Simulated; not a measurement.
Structures of equal composition on the (100) surface of rock-salt TiN: a layer of Ta, one atom over each N; a layer of Ta, one atom over each Ti. The slabs share one bottom face, and each structure is named by its start. These are constructed structures in small cells; real faces may alloy, dewet or reconstruct in larger ones, and not all known structures of the face are among them. Slabs of about 13 Å with all that they carry, Fermi-Dirac smearing of 0.1 eV. Bottom of the slabs: a bare face, its two planes held. Relaxed from the named starts with such symmetry as they have, on meshes of like density; energies extrapolated to zero smearing; no spin-orbit coupling, no U. Spin-polarised runs, if any, are marked in brackets, and their order is one that fits the cell; the others ran without spin.

Host crystal: rock-salt TiN, a metal or without a clear band gap (PBE).

The numbers are results of PBE (plane waves to 420 eV, PAW), not measurements.

**Question.** Order them by energy per 1x1 cell (lowest first) at the level PBE.

**Answer.** a layer of Ta, one atom over each N (0.000 eV), a layer of Ta, one atom over each Ti (2.390 eV)
